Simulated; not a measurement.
Registries of WSe2 on MoSe2 (MoSe2 trigonal-prismatic (1H); WSe2 trigonal-prismatic (1H); layers strained to one cell); energies are over the lowest registry tried, which need not be among these:

A. parallel, shifted by (1/3,2/3); facing atoms over hollows or bridges
B. parallel, no shift; facing Se atop Se
C. antiparallel, shifted by (1/3,2/3); facing Se atop Se

Values marked by level come from PBE+D3(BJ) (plane waves to 420 eV, PAW); PBE (plane waves to 420 eV, PAW); r2SCAN (plane waves to 500 eV, PAW). Geometries and values that name no level are of the first. Spin–orbit coupling is left out; the runs are not spin-polarised; with elements this heavy it can move edges by tenths of an eV. A dipole correction is on.

**Question.** Order them by energy over the lowest registry, lowest first.

**Answer.** A (0.4 meV/Å²), C (11.1 meV/Å²), B (11.7 meV/Å²)
